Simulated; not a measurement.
This concerns the energy of one form of C over another. The value is E(A) − E(B), in meV per atom.

A: C (Pn-3m), 24 atoms in the cell; this is a structure built by hand that this text hasn't matched to a measured one, k-point mesh 6×6×6 on the run's own vectors.
```
CELL_PARAMETERS angstrom
      6.09129     0.00000     0.00000
      0.00000     6.09129     0.00000
      0.00000     0.00000     6.09129
ATOMIC_POSITIONS crystal
  C  0.58665 0.75000 0.91335
  C  0.58665 0.91335 0.75000
  C  0.75000 0.58665 0.91335
  C  0.75000 0.91335 0.58665
  C  0.91335 0.58665 0.75000
  C  0.91335 0.75000 0.58665
  C  0.08665 0.25000 0.58665
  C  0.08665 0.41335 0.75000
  C  0.25000 0.08665 0.58665
  C  0.25000 0.41335 0.91335
  C  0.41335 0.08665 0.75000
  C  0.41335 0.25000 0.91335
  C  0.08665 0.58665 0.25000
  C  0.08665 0.75000 0.41335
  C  0.25000 0.58665 0.08665
  C  0.25000 0.91335 0.41335
  C  0.41335 0.75000 0.08665
  C  0.41335 0.91335 0.25000
  C  0.58665 0.08665 0.25000
  C  0.58665 0.25000 0.08665
  C  0.75000 0.08665 0.41335
  C  0.75000 0.41335 0.08665
  C  0.91335 0.25000 0.41335
  C  0.91335 0.41335 0.25000
```

B: C (diamond, Fd-3m), 2 atoms in the cell, k-point mesh 16×16×16 on the run's own vectors.
```yaml
crystal:
  lattice:
    - [0.00000, 1.78579, 1.78579]
    - [1.78579, 0.00000, 1.78579]
    - [1.78579, 1.78579, 0.00000]
  atoms:
    - { symbol: C, position: [0.25000, 0.25000, 0.25000] }
    - { symbol: C, position: [0.00000, 0.00000, 0.00000] }
```

All numbers come from an electronic-structure code, plane waves with PAW, the program's default PAW set, cutoff 420 eV. The structures are at rest with PBE; other levels are single points on them. HSE06 runs on coarser k-point meshes, mended by the PBE difference between the two meshes. Neutral cells; Fermi-Dirac smearing of at most 0.05 eV in the solids, energies taken to zero width. The lattices are those relaxed with PBE, so at other levels the solids can be strained, which adds to the spread. Larger cells are relaxed from a start prepared with the learned potential CHGNet, on a coarser mesh till forces fall under 0.03 eV/Å, which some starts already meet. A dispersion term (D3(BJ), or D4 for r2SCAN) was computed beside these levels and is taken off wherever the name lacks it. Static lattices, no vibrational contributions. Cells are local rest points, mostly with their start's symmetry. No phonons were computed, so the higher form may be unstable once its symmetry is let go.

**Question.** Estimate the value that PBE returns for this input.

**Answer.** 106 meV/atom for A less B, so C (diamond, Fd-3m) (B) lies lower.

**Question.** List the value at the remaining levels and say how far they part.

**Answer.** 
```
Method  value (meV/atom)  less PBE
------  ----------------  --------
HSE06                185        79
```

The levels span 79 meV/atom, from PBE (106) to HSE06 (185).
